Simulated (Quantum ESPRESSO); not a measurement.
**Worked example: self-consistent single point of YB2Mo (Amm2, 4 atoms in the cell) in Quantum ESPRESSO**

Computed with PBEsol, GBRV 1.5 ultrasoft (PBESOL) pseudopotentials (plane waves; Quantum ESPRESSO 7.5).

The input file:

```fortran
&control
   calculation = 'scf'
   outdir = './tmp'
   pseudo_dir = './'
   tprnfor = .true.
   tstress = .true.
/
&system
   ibrav = 0
   nat = 4
   ntyp = 3
   ecutwfc = 40
   ecutrho = 320
   occupations = 'smearing'
   smearing = 'methfessel-paxton'
   degauss = 0.0036749
/
&electrons
   conv_thr = 1.0d-9
   mixing_beta = 0.3
/
ATOMIC_SPECIES
Y     88.9058  y_pbesol_v1.4.uspp.F.UPF
B     10.8100  b_pbesol_v1.4.uspp.F.UPF
Mo    95.9500  mo_pbesol_v1.uspp.F.UPF
CELL_PARAMETERS angstrom
   3.1421900000     0.0000000000     0.0000000000
   0.0000000000     1.6726750000     5.1119150000
   0.0000000000    -1.6726750000     5.1119150000
ATOMIC_POSITIONS crystal
Y     0.0000000000    0.1571900000    0.1571900000
B     0.5000000000    0.5233000000    0.5233000000
B     0.0000000000    0.4407500000    0.4407500000
Mo    0.5000000000    0.8787600000    0.8787600000
K_POINTS automatic
11 11 11  0 0 0
```

Log, with long lists cut:

```
     Message from routine setup:
     using ibrav=0 with symmetry is DISCOURAGED, use correct ibrav instead
     G-vector sticks info
     --------------------
     sticks:   dense  smooth     PW     G-vecs:    dense   smooth      PW
     Sum        1533     763    251                35051    12373    2413

     bravais-lattice index     =            0
     lattice parameter (alat)  =       5.9379  a.u.
     unit-cell volume          =     362.6221 (a.u.)^3
     number of atoms/cell      =            4
     number of atomic types    =            3
     number of electrons       =        31.00
     number of Kohn-Sham states=           20
     kinetic-energy cutoff     =      40.0000  Ry
     charge density cutoff     =     320.0000  Ry
     scf convergence threshold =      1.0E-09
     mixing beta               =       0.3000
     number of iterations used =            8  plain     mixing
     Exchange-correlation= SLA  PW   PSX  PSC
                           (   1   4  10   8   0   0   0)

     crystal axes: (cart. coord. in units of alat)
               a(1) = (   1.000000   0.000000   0.000000 )
               a(2) = (   0.000000   0.532328   1.626864 )
               a(3) = (   0.000000  -0.532328   1.626864 )

     reciprocal axes: (cart. coord. in units 2 pi/alat)
               b(1) = (  1.000000  0.000000 -0.000000 )
               b(2) = ( -0.000000  0.939271  0.307340 )
               b(3) = (  0.000000 -0.939271  0.307340 )

     ./y_pbesol_v1.4.uspp.F.UPF
     Pseudo is Ultrasoft + core correction, Zval = 11.0
     Using radial grid of  885 points,  6 beta functions with:
     Q(r) pseudized with  8 coefficients,  rinner =    1.200   1.200   1.200
                                                       1.200   1.200

     ./b_pbesol_v1.4.uspp.F.UPF
     Pseudo is Ultrasoft + core correction, Zval =  3.0
     Using radial grid of  781 points,  4 beta functions with:
     Q(r) pseudized with  8 coefficients,  rinner =    1.100   1.100   1.100

     ./mo_pbesol_v1.uspp.F.UPF
     Pseudo is Ultrasoft + core correction, Zval = 14.0
     Using radial grid of  889 points,  6 beta functions with:
     Q(r) pseudized with  6 coefficients,  rinner =    1.000   1.000   1.000
                                                       1.000   1.000

     atomic species   valence    mass     pseudopotential
     Y                11.00    88.90580     Y ( 1.00)
     B                 3.00    10.81000     B ( 1.00)
     Mo               14.00    95.95000     Mo( 1.00)

      4 Sym. Ops. (no inversion) found

   Cartesian axes

     site n.     atom                  positions (alat units)
         1        Y      tau(   1) = (   0.0000000   0.0000000   0.5114534  )
         2        B      tau(   2) = (   0.5000000   0.0000000   1.7026756  )
         3        B      tau(   3) = (   0.0000000   0.0000000   1.4340804  )
         4        Mo     tau(   4) = (   0.5000000   0.0000000   2.8592456  )

     number of k points=   216  Methfessel-Paxton smearing, width (Ry)=  0.0037

     Number of k-points >= 100: set verbosity='high' to print them.

     Dense  grid:    35051 G-vectors     FFT dimensions: (  36,  60,  60)

     Smooth grid:    12373 G-vectors     FFT dimensions: (  24,  45,  45)

     Initial potential from superposition of free atoms

     starting charge      30.9943, renormalised to      31.0000

     Self-consistent Calculation

     iteration #  1     ecut=    40.00 Ry     beta= 0.30
     Davidson diagonalization with overlap
     ethr =  1.00E-02,  avg # of iterations =  2.0

     total energy              =    -244.70931112 Ry
     estimated scf accuracy    <       0.55037228 Ry

     iteration #  2     ecut=    40.00 Ry     beta= 0.30
     Davidson diagonalization with overlap
     ethr =  1.78E-03,  avg # of iterations =  2.1

     total energy              =    -244.81517884 Ry
     estimated scf accuracy    <       0.07555416 Ry

     iteration #  3     ecut=    40.00 Ry     beta= 0.30
     Davidson diagonalization with overlap
     ethr =  2.44E-04,  avg # of iterations =  2.8

     total energy              =    -244.82853420 Ry
     estimated scf accuracy    <       0.02091768 Ry

   [... 8 blocks of this kind left out ...]

     iteration # 12     ecut=    40.00 Ry     beta= 0.30
     Davidson diagonalization with overlap
     ethr =  3.94E-11,  avg # of iterations =  2.6

     total energy              =    -244.83148027 Ry
     estimated scf accuracy    <          3.6E-09 Ry

     iteration # 13     ecut=    40.00 Ry     beta= 0.30
     Davidson diagonalization with overlap
     ethr =  1.15E-11,  avg # of iterations =  3.3

     End of self-consistent calculation

     Number of k-points >= 100: set verbosity='high' to print the bands.

     the Fermi energy is    14.3309 ev

!    total energy              =    -244.83148027 Ry
     estimated scf accuracy    <          9.7E-10 Ry
     smearing contrib. (-TS)   =      -0.00002194 Ry
     internal energy E=F+TS    =    -244.83145833 Ry

     The total energy is F=E-TS. E is the sum of the following terms:
     one-electron contribution =     -42.95263489 Ry
     hartree contribution      =      36.61744129 Ry
     xc contribution           =     -52.39085037 Ry
     ewald contribution        =    -186.10541436 Ry

     convergence has been achieved in  13 iterations

     Forces acting on atoms (cartesian axes, Ry/au):

     atom    1 type  1   force =     0.00000000    0.00000000   -0.00498705
     atom    2 type  2   force =     0.00000000    0.00000000   -0.00201333
     atom    3 type  2   force =     0.00000000    0.00000000    0.00116500
     atom    4 type  3   force =     0.00000000    0.00000000    0.00583538

     Total force =     0.008021     Total SCF correction =     0.000153

          total   stress  (Ry/bohr**3)                   (kbar)     P=      -59.01
  -0.00037832   0.00000000   0.00000000          -55.65        0.00        0.00
   0.00000000  -0.00048831   0.00000000            0.00      -71.83        0.00
   0.00000000   0.00000000  -0.00033671            0.00        0.00      -49.53

   JOB DONE.
```

The run converged in 13 iterations.

The starting cell comes from a database of computed structures (which also holds hypothetical and non-ambient phases and stackings), without a prior relaxation at this level. Spin polarisation is off. With a pressure of about -6 GPa the cell is away from its equilibrium volume at this level.

Cost on one core of a shared machine: roughly 3 min.
